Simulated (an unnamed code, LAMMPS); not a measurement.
Crystalline C (diamond), 1000 atoms, one frame of classical dynamics at 600 K, cell scaled from the potential's lattice parameter to the PBE one and held

Cell 17.86 × 17.86 × 17.86 Å, C1000, 1000 atoms. Prepared with Erhart-Albe potential (SiC_Erhart-Albe.tersoff) (LAMMPS): 30 ps at 600 K at fixed volume, last frame. 

Reference forces: the unnamed code with PBE, support functions at accuracy medium on the grid of 420 eV, root mean square 1.253 eV/Å, around 5 core-hours (rough). Code of the cheap level: LAMMPS.

```json
[
 {"level": "classical potential, Erhart-Albe potential (SiC_Erhart-Albe.tersoff)", "force error, rms (eV/Å)": "?", "slope of its forces against PBE's": "1.48"}
]
```

Task: Complete the blanks.

Result: 
- classical potential, Erhart-Albe potential (SiC_Erhart-Albe.tersoff), force error, rms (eV/Å): 0.643
